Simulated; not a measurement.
## A computed series for InN: response to strain

Base system: InN in the zinc blende structure (space group F-43m, No. 216; a = 5.049 Å). Axes: x, y, z lie along the cube axes.

Strains are applied to the cell and any free atomic positions relax; under biaxial strain the out-of-plane vector relaxes too; under stress the whole cell relaxes.

Method: Kohn–Sham DFT with the PBE functional, run with PAW and 420 eV plane waves, no SOC.

Notes on the quantities. energy relative to the base: free energy F.

| case | energy relative to the base | space group | shortest interatomic distance |
|---|---|---|---|
| base | 0 meV/atom | F-43m (No. 216) | 2.186 Å |
| biaxial strain −0.74 %, plane normal [001], relaxed out of plane | [?] | I-4m2 (No. 119) | [?] |
| biaxial strain −3.74 %, plane normal [110], relaxed out of plane | +32 meV/atom | Imm2 (No. 44) | 2.147 Å |
| biaxial strain +3.64 %, plane normal [111], relaxed out of plane | +31 meV/atom | R3m (No. 160) | 2.193 Å |
| isotropic strain −1.30 % | +9.7 meV/atom | F-43m (No. 216) | 2.158 Å |
| isotropic strain +4.40 % | +90 meV/atom | F-43m (No. 216) | 2.282 Å |
| tensor shear ε_xy = −0.77 % | +0.9 meV/atom | Imm2 (No. 44) | 2.183 Å |
| uniaxial stress, 0.5 GPa compression along z | +0.2 meV/atom | I-4m2 (No. 119) | 2.185 Å |
| uniaxial stress, 3 GPa compression along z | +7.2 meV/atom | I-4m2 (No. 119) | 2.181 Å |
| tensor shear ε_xz = +2.90 % | +13 meV/atom | Imm2 (No. 44) | 2.176 Å |

Question: Complete the table.

Answer: 
- biaxial strain −0.74 %, plane normal [001], relaxed out of plane, energy relative to the base: +0.7 meV/atom
- biaxial strain −0.74 %, plane normal [001], relaxed out of plane, shortest interatomic distance: 2.182 Å

All cases use a Γ-centred 11 × 11 × 11 k-mesh. Stability under load was not tested beyond the relaxation. All final runs are without spin polarisation. This is not the structure that InN has at room temperature and ambient pressure.
